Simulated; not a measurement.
BeS, response to strain

Consider BeS in the zinc blende structure (space group F-43m, No. 216; a = 4.876 Å). Axes: x, y, z lie along the cube axes.

Strains are applied to the cell and any free atomic positions relax; under biaxial strain the out-of-plane vector relaxes too.

Calculations: plane-wave PAW DFT at the PBE level (unnamed code 420 eV), scalar-relativistic without spin-orbit coupling.

Notes on the quantities. energy relative to the base: free energy F.

```tsv
biaxial strain, plane normal [001], relaxed out of plane (%)	energy relative to the base (meV/atom)
-3	14.9
-2.5	10.2
-2	?
-1.5	3.6
-1	1.6
-0.5	0.4
0	0.0
```

Q: Fit ΔE = Aε² + Bε³ (ε in %) to the rows shown and predict the withheld row.

A: Least squares on the printed values gives A = 1.54 and B = -0.038 meV/atom (largest residual 0.0 meV/atom); this predicts 6.5 meV/atom, and the run gives 6.5 meV/atom, in agreement.

Stability against distortions was not tested.
